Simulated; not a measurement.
Take Al2Pt (space group Fm-3m, No. 225; a = 5.947 Å; relaxed with 0.1 eV smearing) as the base. Axes: x, y, z lie along the cube axes.

Computed with PBE/PAW, spin-orbit coupling left out.

It is then changed as follows: tensor shear ε_xy = +2.00 % (engineering shear γ = 0.0400), atoms relaxed at fixed cell.

Task: Predict the stress tensor and what it implies for the stiffness.

Result: Stress of the strained cell less that of the base (GPa, compression positive):
```
   -0.1    -1.8     0.0
   -1.8    -0.1     0.0
    0.0     0.0     0.3
```

Then −Δσ/γ with γ = 2ε = 0.0400 gives secant stiffness values (nonlinear terms included at this strain): C66 ≈ 46 GPa.

As a check, the harmonic strain energy −½ V₀ Δσ:ε is 4.0 meV/atom; the computed energy rise is 4.0 meV/atom.

Stability against distortions was not tested. All final runs are without spin polarisation.
